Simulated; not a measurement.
**Computed paths: interstitial Zn in silicon, charge state +2**

Consider interstitial Zn in silicon, charge state +2. The numbers are results of PBE, PAW (plane waves to 420 eV), not measurements.

Settings: 64 host sites, the relaxed PBE lattice, a 2×2×2 k-point mesh shifted by half a step, smearing 0.01 eV, spin-restricted, no image-charge correction. No zero-point or tunnelling terms. The charge state is imposed; whether it is stable for some Fermi level was not computed. Sites that were not tried may lie lower.

Barriers: single points on a 3×3×3 k-point mesh shifted by half a step at the bands' geometries.

| Route | Start site over the lowest site run (eV) | Hop (Å) | Forward barrier (eV) | Backward barrier (eV) | Neighbours at the start | Neighbours at the saddle | Saddle order | Forward, on the band's own sampling (eV) |
|---|---|---|---|---|---|---|---|---|
| Zn moves alone to another site | 0.00 | 2.36 | 0.36 | 0.36 | 4 Si at 2.48, 6 Si at 2.78 Å | 4 Si at 2.42, 2 Si at 2.43 Å | not checked, on a symmetry element | 0.36 |

Paths come from climbing-image nudged elastic band runs.  A band can be held on a symmetry element, so unchecked saddle points there may be too high.
